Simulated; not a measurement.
Consider GaN in the wurtzite structure (space group P6_3mc, No. 186; a = 3.183 Å, c = 5.184 Å). Axes: x lies along a and z along c of the hexagonal cell.

Computed with r2SCAN, scalar-relativistic without spin-orbit coupling, earlier PAW set.

For the base:

```
Property                                           Result
-----------------------------  --------------------------
Gap character                                 direct at Γ
Shortest interatomic distance                     1.946 Å
Electron mass                  0.17, 0.19, 0.19 mₑ (at Γ)
Pressure                                         0.0 kbar
```

Modification: biaxial strain +3.84 %, plane normal [001], relaxed out of plane (Cartesian); in-plane vectors clamped, the third vector and the atoms free.

Task: What does the calculation give for the gap character after the change?

Result: The gap character remains direct at Γ.

Task: Predict the new shortest interatomic distance.

Result: The shortest interatomic distance increases by 0.015 Å to 1.961 Å.

Task: What happens to the ratio −ε⊥/ε∥?

Result: The ratio −ε⊥/ε∥ amounts to 0.47.

Task: What does the calculation give for the electron mass after the change?

Result: The electron mass (principal values) changes from 0.17, 0.19, 0.19 mₑ (at Γ) to 0.16 mₑ (at Γ).

Task: What happens to the pressure?

Result: The pressure (mean of the normal stresses, compression positive) goes from zero to -98.6 kbar.

Masses are band curvatures over ±0.01 Å⁻¹ around the edge. One number stands for values within 4 % of each other. No phonon test of stability was made.
